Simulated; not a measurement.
TiC, response to strain

Base system: TiC in the rock salt structure (space group Fm-3m, No. 225; a = 4.3327 Å; relaxed with 0.1 eV smearing). Axes: x, y, z lie along the cube axes.

Strains are applied to the cell and any free atomic positions relax; under biaxial strain the out-of-plane vector relaxes too.

All numbers come from PBE, no SOC, earlier PAW set.

Candidates:
(a) uniaxial strain ε_xx = −0.92 %
(b) biaxial strain −2.80 %, plane normal [110], relaxed out of plane
(c) biaxial strain +0.21 %, plane normal [001], relaxed out of plane

Notes on the quantities. energy relative to the base: free energy F.

### Question
Order them by energy relative to the base, lowest first.

### Answer
(c) biaxial strain +0.21 %, plane normal [001], relaxed out of plane (+0.2 meV/atom), (a) uniaxial strain ε_xx = −0.92 % (+1.4 meV/atom), (b) biaxial strain −2.80 %, plane normal [110], relaxed out of plane (+29 meV/atom)

No phonon test of stability was made. All final runs are without spin polarisation.
